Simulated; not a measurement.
Band offset of MgTe/CdTe (110) on MgTe by the potential line-up, from a (110) superlattice of 7 layers of MgTe and 7 of CdTe (both in the zinc blende type), in-plane lattice that of MgTe; the cell holds Mg7Te14Cd7 (MgTe held in this type, which need not be the stable form). Offsets are the edge of CdTe less that of MgTe.

Values marked by level come from PBE (plane waves to 420 eV, PAW); HSE06 (plane waves to 420 eV, PAW). Geometries and values that name no level are of the first. Scalar-relativistic, without spin–orbit coupling; with elements this heavy it can move edges by tenths of an eV. Its k-point mesh 5×4×1, Fermi–Dirac width 0.01 eV. HSE06 ran on meshes of its own (4×3×1, 4×3×4); its edges and gaps are taken over the mesh and over extra points off it, mostly where PBE has its edges.

```tsv
quantity (eV)	MgTe	CdTe
valence edge over the bulk's mean potential (HSE06)	-0.962	-0.483
conduction edge over the same (HSE06)	2.208	0.936
```

In the superlattice the mean electrostatic potential energy in CdTe lies +0.237 eV against that in MgTe (PBE).

Q: Work out the offsets and the type of alignment.

A: Valence: -0.483 − (-0.962) + (+0.237) = +0.72 eV. Conduction: 0.936 − (2.208) + (+0.237) = -1.03 eV. The junction is type I (straddling).
